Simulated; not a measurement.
Take Pt in the fcc (Cu type) structure (space group Fm-3m, No. 225; a = 3.972 Å; relaxed with 0.1 eV smearing) as the base. Axes: x, y, z lie along the cube axes.

(Cell as relaxed with PBE.)

Levels (PAW, earlier PAW set): PBE (420 eV, spin-orbit coupling left out); r2SCAN (500 eV, no spin-orbit coupling).

Each level relaxes its own structure.

```tsv
base	PBE	r2SCAN
volume per atom	15.66 Å³	15.31 Å³
lattice parameter a	3.972 Å	3.942 Å
band gap	zero	zero
```

One thing is altered: compressive biaxial strain of 2.05 % in the plane normal to [001], as in epitaxy on a mismatched substrate; the out-of-plane cell vector and the atoms relax.

```tsv
quantity	PBE	r2SCAN
out-of-plane strain	+2.87 %	+2.92 %
shortest interatomic distance	2.751 Å	2.730 Å
energy relative to the base (free energy F)	+10 meV/atom	+11 meV/atom
mean in-plane stress (compression positive)	+5.4 GPa	+5.8 GPa
```

PBE's out-of-plane strain lies 0.044 % below r2SCAN's; PBE's shortest interatomic distance lies 0.021 Å above r2SCAN's (0.8 %); PBE's energy relative to the base lies 0.3 meV/atom below r2SCAN's; PBE's in-plane stress lies 0.34 GPa below r2SCAN's. Neither level is exact; r2SCAN is the comparison here, not a measurement.

Stability against distortions was not tested. The final runs are not spin-polarised.
